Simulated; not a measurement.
**Pressure series in LaCoO3**

The parent structure is LaCoO3 (space group R-3c, No. 167; ferromagnetic).

```
CELL_PARAMETERS angstrom
      2.70178     1.55988     4.31052
     -2.70178     1.55988     4.31052
      0.00000    -3.11975     4.31052
ATOMIC_POSITIONS crystal
  La 0.25000 0.25000 0.25000
  La 0.75000 0.75000 0.75000
  O  0.19759 0.30241 0.75000
  O  0.75000 0.19759 0.30241
  O  0.30241 0.75000 0.19759
  O  0.80241 0.69759 0.25000
  O  0.25000 0.80241 0.69759
  O  0.69759 0.25000 0.80241
  Co 0.00000 0.00000 0.00000
  Co 0.50000 0.50000 0.50000
```

Cell and atoms are relaxed at each pressure, in a ferromagnetic state up to 5 GPa.

Method: PBEsol, PAW, cutoff 420 eV, no spin-orbit coupling.

```
change            lattice parameter a  largest site moment
----------------  -------------------  -------------------
base                          5.404 Å              1.02 μB
pressure 0.3 GPa              5.401 Å              1.01 μB
pressure 0.7 GPa              5.397 Å              1.01 μB
pressure 1.5 GPa              5.389 Å              0.99 μB
pressure 3 GPa             (withheld)           (withheld)
pressure 5 GPa                5.358 Å              0.89 μB
pressure 7.5 GPa              5.341 Å              0.00 μB
```

Task: What belongs in the blanks?

Result: 
- pressure 3 GPa, lattice parameter a: 5.376 Å
- pressure 3 GPa, largest site moment: 0.95 μB

Load acts through the strain it causes; cell and atoms are relaxed under it. Whether these cells are dynamically stable was not tested. Competing high-pressure phases were not computed. Starting moments died away, wholly or in part, for pressure 7.5 GPa; another magnetic solution may exist. No Hubbard U is applied and the magnetic state is the run's own (LaCoO3 ferromagnetic; LaCoO3 non-magnetic); real LaCoO3 is non-magnetic (low-spin Co) at low temperature, so the ferromagnetic moments and the lattice parameters that go with them don't describe its ground state. The non-magnetic state was not compared at the lower pressures, so the pressure at which the moment vanishes here is not a computed phase boundary.
